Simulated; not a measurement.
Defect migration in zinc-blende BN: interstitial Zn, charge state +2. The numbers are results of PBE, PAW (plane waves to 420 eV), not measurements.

Settings: 64 host sites, the relaxed PBE lattice, a 2×2×2 k-point mesh shifted by half a step, smearing 0.01 eV, spin-restricted, no image-charge correction. Static, classical nuclei. The charge state is imposed; whether it is stable for some Fermi level was not computed. Sites that were not tried may lie lower. The start lies 0.55 eV above the lowest site run (PBE).

Barriers: single points on a 3×3×3 k-point mesh shifted by half a step at the bands' geometries.

The step: a concerted move, in which Zn travels most (a local reorientation between equivalent off-centre positions in one cage, which moves the defect's centre by under 1 Å and alone gives no long-range diffusion); the atom moves 0.86 Å along (0.17, 0.17, 0.00) of the unit cell; the moving atom starts with neighbours 3 B at 1.88, B at 2.14; 3 N at 1.80, 3 N at 2.21 Å and ends with 3 B at 1.88, B at 2.14; 3 N at 1.80, 3 N at 2.21 Å.

Q: What is the computed barrier of this step (PBE, PAW)?

A: 0.16 eV, the same both ways. At the saddle the moving atom has neighbours B at 1.80, B at 1.82, 2 B at 1.92; N at 1.78, 2 N at 1.91, 2 N at 1.98, N at 2.15 Å. The check of the saddle point's order was inconclusive, and it lies on a symmetry element of the cell, where a band can be held.
